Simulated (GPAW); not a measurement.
A self-consistent single point of the (001) slab of Hf (cut from a parent of space group no. 194; 4 atoms in the cell) with GPAW.

Computed with PBE, GPAW PAW datasets PBE (gpaw-data 1.0.1) (plane waves; GPAW).

The change in words: lattice scaled in the plane by 0.98. Reference geometry:
```
CELL_PARAMETERS angstrom
      3.24250     0.00000     0.00000
     -1.62125     2.80809     0.00000
      0.00000     0.00000    19.56760
ATOMIC_POSITIONS crystal
  Hf 0.33333 0.66667 0.30663
  Hf 0.66667 0.33333 0.43554
  Hf 0.33333 0.66667 0.56446
  Hf 0.66667 0.33333 0.69337
```

Reference input (self-consistent single point, DFT PBE, plane waves, GPAW PAW datasets PBE (gpaw-data 1.0.1)): mode = pw; ecut = 600 eV; xc = PBE; kpts = 9 9 1; mesh shift (steps) = 0 0 0; occupations.name = methfessel-paxton; occupations.width = 0.05 eV; occupations.order = 0; nbands = -12; symmetry.symmorphic = false; symmetry.tolerance = 0.0005; maxiter = 100. This run's input differs from it in these lines:

```diff
@@ -5,4 +5,4 @@
 atoms = Atoms(['Hf', 'Hf', 'Hf', 'Hf'],
-              cell=[[3.242500, 0.000000, 0.000000],
-                    [-1.621250, 2.808088, 0.000000],
+              cell=[[3.177650, 0.000000, 0.000000],
+                    [-1.588825, 2.751926, 0.000000],
                     [0.000000, 0.000000, 19.567600]],
```

Output, abridged:

```
     iter     time        total  log10-change:
                         energy   eigst   dens
iter:   1 --:--:--   -29.610647
iter:   2 --:--:--   -28.744199   -0.96  -1.14
iter:   3 --:--:--   -28.491946   -1.90  -1.24
iter:   4 --:--:--   -28.568226   -1.03  -1.30
iter:   5 --:--:--   -28.204268   -1.68  -1.34
iter:   6 --:--:--   -28.097382   -1.62  -1.51
iter:   7 --:--:--   -28.037449   -1.84  -1.80
iter:   8 --:--:--   -28.040562   -2.69  -2.31
iter:   9 --:--:--   -28.029831c  -2.43  -2.30
iter:  10 --:--:--   -28.024661c  -3.39  -2.37
iter:  11 --:--:--   -28.024319c  -3.66  -2.97
iter:  12 --:--:--   -28.024232c  -4.43  -3.09
iter:  13 --:--:--   -28.024575c  -4.10  -3.17
iter:  14 --:--:--   -28.024184c  -4.46  -3.18
iter:  15 --:--:--   -28.024190c  -5.11  -3.70
iter:  16 --:--:--   -28.024208c  -5.53  -3.71
iter:  17 --:--:--   -28.024207c  -5.98  -3.87
iter:  18 --:--:--   -28.024199c  -5.89  -4.03c
iter:  19 --:--:--   -28.024205c  -6.41  -4.07c
iter:  20 --:--:--   -28.024204c  -6.62  -4.33c
iter:  21 --:--:--   -28.024205c  -7.23  -4.46c
iter:  22 --:--:--   -28.024203c  -7.32  -4.51c
iter:  23 --:--:--   -28.024204c  -7.63c -4.76c
Converged after 23 iterations.

Dipole moment: (-0.000000, -0.000000, 0.000000) |e|*Ang

Energy contributions relative to reference atoms: (reference = -1639544.461101)

Kinetic:        +17.448299
Potential:      -17.382798
External:        +0.000000
XC:             -26.132385
Entropy (-ST):   -0.009679
Local:           -1.952480
SIC:             +0.000000
--------------------------
Free energy:    -28.029043
Extrapolated:   -28.024204

Showing only first 2 kpts
 Kpt  Band  Eigenvalues  Occupancy
  0    22      3.72171    0.00000
  0    23      3.78546    0.00000
  0    24      4.40358    0.00000
  0    25      4.40359    0.00000

  1    22      3.42931    0.00000
  1    23      3.67095    0.00000
  1    24      3.87317    0.00000
  1    25      4.03753    0.00000

Fermi level: 3.23491

No gap
No difference between direct/indirect transitions
Energy (eV): -28.024204

Forces in eV/Ang:
  0 Hf   -0.00000    0.00000    0.50511
  1 Hf    0.00000    0.00000   -0.82423
  2 Hf   -0.00000   -0.00000    0.82423
  3 Hf    0.00000    0.00000   -0.50511

Stress tensor:
     0.004407     0.000000     0.000000
     0.000000     0.004407    -0.000000
     0.000000    -0.000000     0.010207
Stress (GPa, Voigt): [ 0.7061  0.7061  1.6353 -0.      0.      0.    ]
```

The run converged in 23 iterations. GPAW prints stress with tension positive. Against the reference run the free energy falls by 21.3 meV/atom and the largest force goes from 0.905 to 0.824 eV/Å.

The starting cell comes from a database of computed structures (which also holds hypothetical and non-ambient phases and stackings), without a prior relaxation at this level. The slab is cut from that crystal, and its faces are unrelaxed. Its lattice was rescaled in the plane by a random factor within 2.5 % of one. For this run, on top of that: lattice scaled in the plane by 0.98.

Cost on one core of a shared machine: roughly 30 s.
